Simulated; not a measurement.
Base system: Mo$_{5}$Si$_{3}$ (space group I4/mcm, No. 140).

```cif
data_Mo20Si12
_chemical_formula_sum 'Si12 Mo20'
_space_group_name_H-M_alt 'I4/mcm'
_space_group_IT_number 140
_space_group_name_Hall '-I 4 2c'
_cell_length_a 9.60386
_cell_length_b 9.60386
_cell_length_c 4.87185
_cell_angle_alpha 90.000
_cell_angle_beta 90.000
_cell_angle_gamma 90.000
loop_
_atom_site_label
_atom_site_type_symbol
_atom_site_symmetry_multiplicity
_atom_site_Wyckoff_symbol
_atom_site_fract_x
_atom_site_fract_y
_atom_site_fract_z
_atom_site_occupancy
Si1 Si 8 h 0.16750 0.33250 0.00000 1
Si2 Si 4 a 0.00000 0.00000 0.25000 1
Mo1 Mo 16 k 0.22433 0.07661 0.00000 1
Mo2 Mo 4 b 0.00000 0.50000 0.25000 1
```
(The calculation used a cell of 16 atoms; values per cell refer to that cell.)

Calculations: unnamed code, PBEsol, PAW, cutoff 420 eV, no spin-orbit coupling.

Before the change:

| Property | Result |
|---|---|
| Pressure | 0.0 GPa |
| Band gap | zero |

It is then changed as follows: the cell is scaled by 1.0071 in all directions, atoms relaxed at fixed cell.

### Question
Estimate the effect on the pressure, energy relative to the base and band gap.

### Answer
The pressure (mean of the normal stresses, compression positive) goes from zero to -5.2 GPa; the energy rises by 5.0 meV/atom; the band gap is still zero.

The cells carry an imposed strain or load. No phonon test of stability was made. All final runs are without spin polarisation.
